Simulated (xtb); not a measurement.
xtb 6.7.1, GFN2-xTB: Sr(Cl)(nacnac)(tmeda) (CC1=CC(C)=[N](C)->[Sr]2([Cl])([N]1C)<-[N](C)(C)CC[N]->2(C)C), 48 atoms. The geometry is a generated start, not checked to be a minimum at this level.

```
Quantity                                                                                                       Result
------------------------  -------------------------------------------------------------------------------------------
method                                                                                                       GFN2-xTB
--acc                                                                                                     1 (default)
--etemp (K)                                                                                             300 (default)
detailed input (--input)  none: ANC optimiser, Lindh (1995) Hessian, microcycle=20, maxdispl=1.0, hlow=0.01 (default)
basis functions                                                                                                   117
valence electrons                                                                                                 110
```

The structure is relaxed from this start with --opt LEVEL for the levels crude, sloppy, loose, lax, normal, tight, vtight, extreme, once each. Up to the end of the extreme run atoms move by at most 2.3 Å along an axis.

Problem. Choose the cheapest level whose final energy lies within 20 meV of that of extreme.

Solution. tight: 127 cycles against 147, ending 0.059 meV above.

| level | cycles | energy above the extreme run (meV) | gradient norm (eV/Å) |
|---|---|---|---|
| crude | 1 | 100 | 0.14 |
| sloppy | 1 | 100 | 0.14 |
| loose | 1 | 100 | 0.14 |
| lax | 2 | 100 | 0.058 |
| normal | 22 | 94 | 0.014 |
| tight | 127 | 0.059 | 0.0040 |
| vtight | 132 | 0.021 | 0.0021 |
| extreme | 147 | — | 0.0015 |
